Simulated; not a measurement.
```
CELL_PARAMETERS angstrom
      4.39963     0.00000     0.00000
      0.00000     4.39963     0.00000
      0.00000     0.00000    37.09775
ATOMIC_POSITIONS crystal
  Ga 0.00000 0.00000 0.99790
  Sb 0.50000 0.00000 0.03967
  Ga 0.50000 0.50000 0.08126
  Sb 0.00000 0.50000 0.12307
  Ga 0.00000 0.00000 0.16482
  Sb 0.50000 0.00000 0.20661
  Ga 0.50000 0.50000 0.24841
  Sb 0.00000 0.50000 0.29019
  Ga 0.00000 0.00000 0.33201
  Sb 0.50000 0.00000 0.37377
  Ga 0.50000 0.50000 0.41562
  Sb 0.00000 0.50000 0.45736
  Ga 0.00000 0.00000 0.49932
  Sb 0.50000 0.00000 0.54067
  In 0.50000 0.50000 0.58867
  As 0.00000 0.50000 0.63003
  In 0.00000 0.00000 0.67167
  As 0.50000 0.00000 0.71299
  In 0.50000 0.50000 0.75449
  As 0.00000 0.50000 0.79584
  In 0.00000 0.00000 0.83728
  As 0.50000 0.00000 0.87866
  In 0.50000 0.50000 0.92005
  As 0.00000 0.50000 0.96193
```

These are PBE (plane waves to 420 eV, PAW) values and carry that method's errors. Spin–orbit coupling is left out; with elements this heavy it can move edges by tenths of an eV. Its k-point mesh 7×7×1, Fermi–Dirac width 0.01 eV.

Problem. This cell holds two materials in layers. Name them, and give its gap.

Solution. A (001) superlattice of 7 double layers of GaSb and 5 of InAs (both in the zinc blende type), in-plane lattice that of GaSb; the cell holds Ga7Sb7In5As5; its two interfaces are unlike, and offsets are their mean.
* **strain of bulk InAs held on this lattice, in plane and along the normal**: +0.57 %, then -0.71 %
* **PBE gap of the superlattice over the mesh and listed points off it**: under 0.05 eV
